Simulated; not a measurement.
**Response to strain in ZnF2**

The parent structure is ZnF$_{2}$ in the rutile structure (space group P4_2/mnm, No. 136; a = 4.801 Å, c = 3.175 Å). Axes: x, y, z lie along a, b, c of the conventional cell.

Strains are applied to the cell and any free atomic positions relax.

Calculations: PBE, no spin-orbit coupling.

Notes on the quantities. energy relative to the base: free energy F.

| uniaxial strain ε_zz (%) | energy relative to the base (meV/atom) |
|---|---|
| 0 | 0.0 |
| 0.6 | 0.2 |
| 1.2 | 1.0 |
| 1.8 | ? |
| 2.4 | 3.8 |
| 3 | 5.8 |

**Question.** Fit ΔE = Aε² + Bε³ (ε in %) to the rows shown and predict the withheld row.

**Answer.** Least squares on the printed values gives A = 0.715 and B = -0.023 meV/atom (largest residual 0.1 meV/atom); this predicts 2.2 meV/atom, and the run gives 2.2 meV/atom, in agreement.

No phonon test of stability was made.
